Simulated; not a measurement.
The starting structures come from a database of crystals and need not be the phases stable at ambient conditions.

Here is the system:

```yaml
crystal:
  lattice:
    - [3.99359, 0.00000, 0.00000]
    - [0.00000, 6.58611, 0.00000]
    - [1.99680, 0.00000, 3.45855]
  atoms:
    - { symbol: Ga, position: [0.33333, 0.00002, 0.33333] }
    - { symbol: Ga, position: [0.66667, 0.50002, 0.66667] }
    - { symbol: As, position: [0.33333, 0.62598, 0.33333] }
    - { symbol: As, position: [0.66667, 0.12598, 0.66667] }
```

Space group of this cell: P6_3mc, wurtzite. The cell is taken as given.

Computed with r2SCAN (plane waves, PAW).

The current runs along the normal of the first two printed vectors; no spin-orbit coupling. Scaled by the factor s: both lengths across the current (ions clamped). Meshes 10×6×10 and 8×6 across the current in all rows.

```tsv
s	mean pressure (GPa)	slowest mid-gap decay constant κ (1/Å)
0.98	3.3	0.080
1.00	0.0	0.058
1.02	-2.6	?
```

Q: Take the slope of the slowest mid-gap decay constant κ against ln s from the two given rows, extrapolate to s = 1.02, and say what the run there gives.

A: Slope = (0.080 − 0.058) / ln 0.98 = -1.09 1/Å. The line gives 0.058 + (-1.09) × ln 1.02 = 0.036 1/Å. The run gives 0.038 1/Å, 0.002 1/Å over the line.
